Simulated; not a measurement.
A self-consistent single point of MgAl2Ge2 (P3m1, 5 atoms in the cell) with the unnamed code.

Method of the run: PBEsol, default PAW files made with PBE (plane waves; the unnamed code).

```yaml
crystal:
  lattice:
    - [4.10584, 0.00000, 0.00000]
    - [-2.05292, 3.55576, 0.00000]
    - [0.00000, 0.00000, 6.77438]
  atoms:
    - { symbol: Mg, position: [0.00000, 0.00000, 0.00738] }
    - { symbol: Al, position: [0.66667, 0.33333, 0.36759] }
    - { symbol: Al, position: [0.33333, 0.66667, 0.63241] }
    - { symbol: Ge, position: [0.66667, 0.33333, 0.75695] }
    - { symbol: Ge, position: [0.33333, 0.66667, 0.24305] }
```

Reference input (self-consistent single point, DFT, PBEsol, plane waves, default PAW files made with PBE): basis.ecutwfc = 420 eV; kpoints.mp_grid.grid = 8 8 4; hamiltonian.xc = pbesol; hamiltonian.pseudopotentials = {kind: paw} (the program's default PAW files); scf.occupations.method = fermi_dirac; scf.occupations.width = 0.1 eV. This run's input differs from it in these lines:

Unnamed-code input:
```diff
@@ -13,3 +13,3 @@
 basis:
-  ecutwfc: 420.0
+  ecutwfc: 190.0
 kpoints:
```

Output, abridged:

```
SCF iter   1: F=—  HF=-11446.716211 eV  |F-HF|=—  |Δ(HF+E_count)|=         —  Δρ=4.94e-2  dr2=9.66e-1  ethr=1.77e-3  ⟨swp⟩=6.2  Hψ=3906  notcnv=0
all-band conjugate gradients solve this SCF's bands
preconditioner: auto → LDOS
SCF iter   2: F=—  HF=-11443.545307 eV  |F-HF|=—  |Δ(HF+E_count)|=    3.17e0  Δρ=5.66e-2  dr2=2.65e0  ethr=1.77e-3  ⟨swp⟩=3.3  Hψ=2990  notcnv=0
   [... lines left out ...]
SCF iter   5: F=—  HF=-11441.185198 eV  |F-HF|=—  |Δ(HF+E_count)|=   4.63e-4  Δρ=4.18e-4  dr2=9.92e-4  ethr=4.59e-6  ⟨swp⟩=2.0  Hψ=1239  notcnv=0
SCF iter   6: F=—  HF=-11441.184977 eV  |F-HF|=—  |Δ(HF+E_count)|=   2.21e-4  Δρ=7.67e-5  dr2=9.70e-6  ethr=2.25e-6  ⟨swp⟩=2.0  Hψ=1117  notcnv=0
SCF iter   7: F=—  HF=-11441.185609 eV  |F-HF|=—  |Δ(HF+E_count)|=   6.32e-4  Δρ=2.56e-5  dr2=6.05e-7  ethr=2.20e-8  ⟨swp⟩=2.8  Hψ=1709  notcnv=0
SCF iter   8: F=-11441.185609 eV  HF=-11441.185609 eV  |F-HF|=1.62e-8  |Δ(HF+E_count)|=   2.65e-7  Δρ=4.64e-6  dr2=3.11e-8  ethr=2.27e-10  ⟨swp⟩=5.2  Hψ=3667  notcnv=0
SCF 1 converged in 8 iterations: F = -11441.185609 eV  dr2 = 3.11e-8
Free energy (F): -11441.185609 eV
Internal energy: -11441.151149 eV  (E = F + TS)
E sigma→0 (E₀):  -11441.168379 eV
Entropy (-TS):   -0.034461 eV (-6.892 meV/atom)
Fermi energy:    7.831438 eV
--- Forces (eV/Å), atoms counted from 1 ---
  atom   1  Mg     0.00000000     0.00000000     0.00983131
  atom   2  Al     0.00000000     0.00000000     0.11924701
  atom   3  Al    -0.00000000    -0.00000000     0.01486420
  atom   4  Ge     0.00000000     0.00000000     0.06397764
  atom   5  Ge    -0.00000000    -0.00000000    -0.20791510
--- Stress (GPa, compression-positive) ---
        1.690140       0.000000      -0.000000
        0.000000       1.690140       0.000000
       -0.000000       0.000000       0.034504
  P = ⅓ Tr σ = 1.1383 GPa (11.383 kbar)
  The stress holds the Pulay correction. Without it, at fixed plane waves, as pw.x and ABINIT print it: P = -198.2878 GPa
```

The run converged in 8 iterations. Against the reference run the free energy rises by 5.49 eV/atom, the pressure goes from -0.45 to 1.14 GPa and the largest force stays alike (0.207 and 0.208 eV/Å) only by chance: it sits on atom 4 in the reference run and on atom 5 here. The single forces change a lot: along z, that on atom 4 (Ge) goes from 0.207 to 0.064 eV/Å and that on Mg from -0.150 to 0.010 eV/Å.

The starting cell comes from a database of computed structures (which also holds hypothetical and non-ambient phases and stackings), without a prior relaxation at this level. Its lattice was rescaled by up to half a per cent. One atom was moved a little off its site on purpose. The unnamed code's pressure includes its estimate of the finite-basis (Pulay) stress. Without the estimate this run gives -198.29 GPa. The cutoff lies below the one recommended for these files.
